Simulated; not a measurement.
# Worked sum: energy of configuration A over configuration B

We look at the energy of configuration A over configuration B. The value is E(A) − E(B).

A: a supercell of 72 sites of SiC (4H, P6₃mc) with O off the lattice sites (1 C at 1.41 Å and 1 Si at 1.60 Å); spin state with PBE: run without spin.

B: a supercell of 72 sites of SiC (4H, P6₃mc) with O off the lattice sites (3 Si at 1.80 Å), relaxed within threefold symmetry (P3m1) and not tested for being a true minimum; spin state with PBE: net moment 1.7 μB a cell.

Setting: static, neutral cells (PAW) whose structures rest at the PBE level. The program runs with its default PAW set. Other levels take these structures. The lattices are those relaxed with PBE, so at other levels the solids can be strained, which adds to the spread. Larger cells are relaxed from a start prepared with the learned potential CHGNet, on a coarser mesh till forces fall under 0.03 eV/Å, which some starts already meet. A dispersion term (D3(BJ), or D4 for r2SCAN) was computed beside these levels and is taken off wherever the name lacks it. Spin states are those reached from the starting moments, not proven ground states.

Total energies of the cells in eV, at zero smearing width. They compare only within one column; the weights balance every element.

| cell | atoms | weight | PBE | RPBE |
|---|---|---|---|---|
| A: SiC:O_i | 73 | +1 | -32501.39225 | -32658.37225 |
| B: SiC:O_i | 73 | −1 | -32498.70099 | -32655.71713 |

PBE: (-32501.39225) − (-32498.70099) = -2.691 eV.

RPBE: (-32658.37225) − (-32655.71713) = -2.655 eV.

What follows from the PBE value: If B is a true minimum and not a saddle held by its symmetry, then with equal degeneracies and no entropy terms the ratio of A to B in equilibrium is exp(−ΔE/k_BT) with ΔE = -2.691 eV: 1.6×10^45 at 300 K and 3.6×10^13 at 1000 K.
